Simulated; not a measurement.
## Alloy series in MgO

Consider MgO in the rock salt structure (space group Fm-3m, No. 225; a = 4.204 Å).

The other end (x = 1) is BaO in the rock salt structure (space group Fm-3m, No. 225): 21.30 Å³/atom, gap 2.38 eV.

Ba replaces a fraction x of Mg; each row is one arrangement (x, atoms in the cell, starting space group or random), fully relaxed.

Calculations: unnamed code, r2SCAN, PAW, cutoff 500 eV, scalar-relativistic without spin-orbit coupling.

```
case                            band gap  volume per atom   mixing energy
------------------------------  --------  ---------------  --------------
base                             5.68 eV          9.29 Å³               –
x(Ba) = 0.333, 6 atoms, Immm     3.41 eV         13.64 Å³               …
x(Ba) = 0.5, 8 atoms, C2/m       3.08 eV                …  +0.364 eV/atom
x(Ba) = 0.5, 4 atoms, P4/mmm     0.75 eV         16.71 Å³  +0.680 eV/atom
x(Ba) = 0.667, 6 atoms, I4/mmm   2.94 eV                …  +0.285 eV/atom
x(Ba) = 0.75, 8 atoms, I4/mmm    2.63 eV                …  +0.248 eV/atom
x(Ba) = 0.75, 8 atoms, P4/mmm    2.20 eV         19.17 Å³  +0.261 eV/atom
```

What belongs in the blanks?


- x(Ba) = 0.333, 6 atoms, Immm, mixing energy: +0.379 eV/atom
- x(Ba) = 0.5, 8 atoms, C2/m, volume per atom: 15.64 Å³
- x(Ba) = 0.667, 6 atoms, I4/mmm, volume per atom: 18.20 Å³
- x(Ba) = 0.75, 8 atoms, I4/mmm, volume per atom: 18.42 Å³

Each cell is one ordered arrangement of few atoms, which overstates ordering effects compared with a random alloy. Stability against distortions was not tested.
